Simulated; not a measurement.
Rb$_{2}$Te in the anti-fluorite structure (space group Fm-3m, No. 225; a cell from a computed database, its experimental status unchecked)

Rb$_{2}$Te is modelled in the cubic space group Fm-3m (No. 225), the anti-fluorite structure, Pearson symbol cF12. Conventional cell: a = b = c = 8.4332 Å, α = β = γ = 90.00°. Rb on 8c sees 4 Te at 3.652 Å (tetrahedral). Te on 4a has 8 Rb at 3.652 Å (cubic). (Neighbours: up to the widest gap in distance over summed covalent radii, below 1.35, at either atom; cation-cation and far metal-metal contacts left out.)
(The calculation used a cell of 3 atoms; values per cell refer to that cell.)

Level of theory: PBEsol (plane waves to 420 eV, PAW, no spin-orbit coupling), earlier PAW set. Γ-centred 7×7×7 mesh, Fermi–Dirac width 0.05 eV.

The volume per atom is 49.98 Å³ and the density is 3.31 g/cm³. The band gap is 1.90 eV, indirect, X → Γ and the electron mass comes out as 0.29 mₑ. The lowest conduction-band minima above the VBM is Γ 1.90 eV; X along ⟨100⟩ 2.95 eV and the total energy comes out as -4446.189 eV/atom (σ→0; compares only within this code and set-up).

Spin-orbit coupling, missing from the scalar runs, can matter with Te. Effective masses come from finite differences of ±0.01 Å⁻¹. No phonon test of stability was made.

The program is a quantum-chemistry and plane-wave code.
